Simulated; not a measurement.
Worked example: self-consistent single point of NiN (P6_3mc, 4 atoms in the cell) in the unnamed code.

Method of the run: PBEsol+U, PAW files made with PBE (plane waves; the unnamed code).

```
CELL_PARAMETERS angstrom
      3.03347     0.00000     0.00000
     -1.51673     2.62706     0.00000
      0.00000     0.00000     5.07046
ATOMIC_POSITIONS crystal
  Ni 0.33333 0.66667 0.37305
  Ni 0.66667 0.33333 0.87305
  N  0.33333 0.66667 0.00196
  N  0.66667 0.33333 0.50196
```

Reference input (self-consistent single point, DFT, PBEsol, plane waves, PAW files made with PBE): kpoints.mp_grid.grid = 16 16 9; hamiltonian.xc = pbesol; hamiltonian.pseudopotentials = {kind: paw} (the program's default PAW files); scf.occupations.method = fermi_dirac; scf.occupations.width = 0.1 eV. This run's input differs from it in these lines:

Unnamed-code input:
```diff
@@ -16,2 +16,6 @@
   pseudopotentials: { paw: { folder: ./paw }, kind: paw }
+  hubbard:
+    sites:
+      - { species: Ni, l: d, u_eff: 5.0 }
+    projectors: ortho-atomic
 scf:
```

The program printed (abridged):

```
SCF iter   1: F=—  HF=-12361.801827 eV  |F-HF|=—  |Δ(HF+E_count)|=         —  Δρ=2.30e-1  dr2=1.66e1  ethr=3.10e-3  ⟨swp⟩=4.1  Hψ=14230  notcnv=0
all-band conjugate gradients solve this SCF's bands
preconditioner: auto → Kerker (q_TF=auto, 2.788 Å⁻¹)
SCF iter   2: F=—  HF=-12361.629699 eV  |F-HF|=—  |Δ(HF+E_count)|=   1.72e-1  Δρ=2.26e-1  dr2=1.10e1  ethr=3.10e-3  ⟨swp⟩=3.7  Hψ=11358  notcnv=0
   [... lines left out ...]
SCF iter   9: F=—  HF=-12359.753922 eV  |F-HF|=—  |Δ(HF+E_count)|=   8.87e-6  Δρ=9.33e-5  dr2=2.89e-6  ethr=1.65e-7  ⟨swp⟩=1.0  Hψ=4200  notcnv=0
SCF iter  10: F=-12359.753922 eV  HF=-12359.753922 eV  |F-HF|=5.97e-10  |Δ(HF+E_count)|=   4.96e-7  Δρ=1.05e-5  dr2=4.76e-8  ethr=2.17e-10  ⟨swp⟩=3.6  Hψ=16954  notcnv=0
the last iteration of the SCF fills more bands at one k-point than at another …
SCF 1 converged in 10 iterations: F = -12359.753922 eV  dr2 = 4.76e-8
Free energy (F): -12359.753922 eV
Internal energy: -12359.661012 eV  (E = F + TS)
E sigma→0 (E₀):  -12359.707467 eV
Entropy (-TS):   -0.092910 eV (-23.228 meV/atom)
Fermi energy:    12.031525 eV
--- Forces (eV/Å), atoms counted from 1 ---
  atom   1  Ni     0.00000000    -0.00000000    -0.02803134
  atom   2  Ni     0.00000000     0.00000000    -0.02803134
  atom   3  N      0.00000000     0.00000000     0.02805569
  atom   4  N     -0.00000000    -0.00000000     0.02805569
--- Stress (GPa, compression-positive) ---
       -9.086574      -0.000000       0.000000
       -0.000000      -9.086574      -0.000000
        0.000000       0.000000      -7.453133
  P = ⅓ Tr σ = -8.5421 GPa (-85.421 kbar)
  The stress holds the Pulay correction. Without it, at fixed plane waves, as pw.x and ABINIT print it: P = -8.8721 GPa
Occupation matrices written to occupation_matrices
```

The run converged in 10 iterations. Against the reference run the pressure goes from -7.91 to -8.54 GPa and the largest force stays at 0.028 eV/Å.

The starting cell comes from a database of computed structures (which also holds hypothetical and non-ambient phases and stackings), without a prior relaxation at this level. Spin polarisation is off, so a magnetic state, if there is one, cannot be reached. The U value is a test value, and with U on an open shell several self-consistent states can exist. With a pressure of about -9 GPa the cell is away from its equilibrium volume at this level. The unnamed code's pressure includes its estimate of the finite-basis (Pulay) stress.
